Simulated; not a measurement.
AlN under load (space group P6_3mc), PBEsol with spin-orbit coupling, rigid bands. Condition of this run: uniaxial stress zz = 1 GPa (compression positive) (the target of the relaxation). Band gap 4.09 eV, N_c = 4.33e18 cm⁻³ and N_v = 5.61e19 cm⁻³ at 300 K, conductivity masses along y (a = (3.12, 0.00, 0.00) Å; b = (-1.56, 2.70, 0.00) Å; c = (0.00, 0.00, 4.97) Å) of 0.310 mₑ (electrons) and 3.60 mₑ (holes). Take k_BT = 0.02585 eV.

Problem. A film of it is 5 nm thick, with its normal along the direction named. Estimate the confinement energies in an infinite well.

Solution. ħ²π²/(2m t²) = 0.376 eV·nm²/(m/mₑ × t²) gives 48.5 meV for electrons and 4.18 meV for holes, so the gap would widen to about 4.14 eV. Finite barriers and nonparabolic bands lower this, and with several valleys or bands the heaviest mass along the normal sets the lowest level, not this average.

Problem. Find the intrinsic carrier density and the intrinsic Fermi level.

Solution. n_i = √(N_c N_v) exp(−E_g/2k_BT) = 6.8e-16 cm⁻³. The level lies (k_BT/2) ln(N_v/N_c) = 33 meV from mid-gap (positive towards the conduction band). Each 0.1 eV added to the gap lowers n_i by a factor of 6.9.

Problem. What thermal injection velocity √(2k_BT/πm) limits a ballistic channel along the direction named?

Solution. 9.66e6 cm/s for electrons and 2.84e6 cm/s for holes, a ratio of √(m_h/m_e) = 3.41, for dilute carriers.

Rigid bands with the computed gap, which PBEsol makes too small, so the real intrinsic density is lower by orders of magnitude; masses take one relaxation time for all states.
